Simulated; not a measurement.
**ZrSiO₄ (I4₁/amd, No. 141), band gap**

Reference value: 6 eV (measured, temperature not stated, no zero-point or thermal correction, experimental value as cited; as tabulated in Pruneda and Artacho (2005), arXiv:cond-mat/0410737).

**Question.** What do PBEsol, r²SCAN, dielectric-dependent PBEsol hybrid, HSE06, PBE0 give, and how far is each from the reference?

**Answer.** 
```csv
level (code),value (eV),cell (Å³/atom),difference (eV)
PBEsol,4.70,10.90,-1.30
r²SCAN,5.24,10.95,-0.76
dielectric-dependent PBEsol hybrid,7.12,10.90,+1.12
HSE06,6.53,10.90,+0.53
PBE0,7.31,10.90,+1.31
```

Once the reference is moved by up to 0.42 eV (a margin picked here for doubts on the reference and the settings, and for temperature and zero-point motion) and values within 0.03 eV count as equal, the nearest can be HSE06 (+0.53 eV) or r²SCAN (-0.76 eV). By the same margin the farthest can be PBE0 (+1.31 eV) or PBEsol (-1.30 eV).

Density-functional gaps are differences of (generalised) Kohn–Sham levels of a static lattice; semilocal ones lie below quasiparticle gaps as a rule. Measured gaps hold zero-point and thermal shifts unless a correction is named. Levels without +SOC have no spin–orbit coupling; where heavier elements are present it shifts gaps, mostly down, and can invert bands.  Values are at the PBEsol cell; PBEsol at the level's own relaxed cell; r²SCAN at the level's own equilibrium cell. Cutoffs and k meshes differ between the levels. The program's density-functional and Hartree–Fock values are scalar-relativistic unless marked +SOC, with PAW data made under PBE.

Differences are worked out from the printed values.

The program is a first-principles code.
